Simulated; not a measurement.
FeS2: pressure series

The parent structure is FeS$_{2}$ (space group Pnnm, No. 58; a = 4.431 Å, b = 5.401 Å, c = 3.379 Å; non-magnetic).

Cell and atoms are relaxed at each pressure.

Method: DFT with r2SCAN, PAW potentials and a 500 eV plane-wave cutoff, no spin-orbit coupling.

```csv
variant,band gap,smallest direct gap,gap character,shortest interatomic distance
base,1.35 eV,1.66 eV,"indirect, Γ–X (89 % along) → T",2.216 Å
pressure −2 GPa,…,…,"indirect, Γ–X (89 % along) → T",…
pressure −1 GPa,1.34 eV,1.65 eV,"indirect, Γ–X (89 % along) → T",2.221 Å
pressure 0.3 GPa,1.36 eV,1.66 eV,"indirect, Γ–X (89 % along) → T",2.215 Å
pressure 0.7 GPa,1.36 eV,1.66 eV,"indirect, Γ–X (89 % along) → T",2.213 Å
pressure 1.5 GPa,1.37 eV,1.67 eV,"indirect, Γ–X (89 % along) → T",2.210 Å
pressure 3 GPa,1.38 eV,1.69 eV,"indirect, Γ–X (89 % along) → T",2.203 Å
pressure 5 GPa,1.40 eV,1.70 eV,"indirect, Γ–X (89 % along) → Y–Γ (43 % along)",2.195 Å
pressure 7.5 GPa,1.41 eV,1.73 eV,"indirect, Γ–X (89 % along) → Y–Γ (43 % along)",2.186 Å
pressure 10 GPa,1.42 eV,1.75 eV,"indirect, Γ–X (89 % along) → Y–Γ (43 % along)",2.177 Å
```

Fill in the withheld entries from the trend.


- pressure −2 GPa, band gap: 1.33 eV
- pressure −2 GPa, smallest direct gap: 1.64 eV
- pressure −2 GPa, shortest interatomic distance: 2.226 Å

Load acts through the strain it causes; cell and atoms are relaxed under it. Stability against distortions was not tested. Competing high-pressure phases were not computed. Seeded moments were not kept for the base. The final runs are not spin-polarised.
